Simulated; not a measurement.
Response to strain in VN

Base system: VN in the rock salt structure (space group Fm-3m, No. 225; a = 4.103 Å; weakly magnetic (sensitive to the mesh)). Axes: x, y, z lie along the cube axes.

Strains are applied to the cell and any free atomic positions relax.

Level of theory: r2SCAN, without spin-orbit coupling.

Candidates:
(a) tensor shear ε_yz = +3.35 %
(b) uniaxial strain ε_zz = −0.15 %
(c) tensor shear ε_xz = −1.95 %
(d) isotropic strain −1.28 %
(e) strain tensor (xx, yy, zz, yz, xz, xy) = (+0.37, −0.49, −1.06, −0.31, +0.25, −0.61) %

Notes on the quantities. energy relative to the base: free energy F.

Problem. Order them by energy relative to the base, lowest first.

Solution. (b) uniaxial strain ε_zz = −0.15 % (0.0 meV/atom), (e) strain tensor (xx, yy, zz, yz, xz, xy) = (+0.37, −0.49, −1.06, −0.31, +0.25, −0.61) % (+3.4 meV/atom), (c) tensor shear ε_xz = −1.95 % (+4.6 meV/atom), (a) tensor shear ε_yz = +3.35 % (+11 meV/atom), (d) isotropic strain −1.28 % (+13 meV/atom)

The magnetic state is the one reached from the starting moments; the real material's order can differ, and small cells can't hold many antiferromagnetic ones. Without a gap, meshes like the base's 19×19×19 leave anisotropic stresses uncertain by several tenths of a GPa, and small strain energies with them. Whether these cells are dynamically stable was not tested. Starting moments died away, wholly or in part, for the base; another magnetic solution may exist.
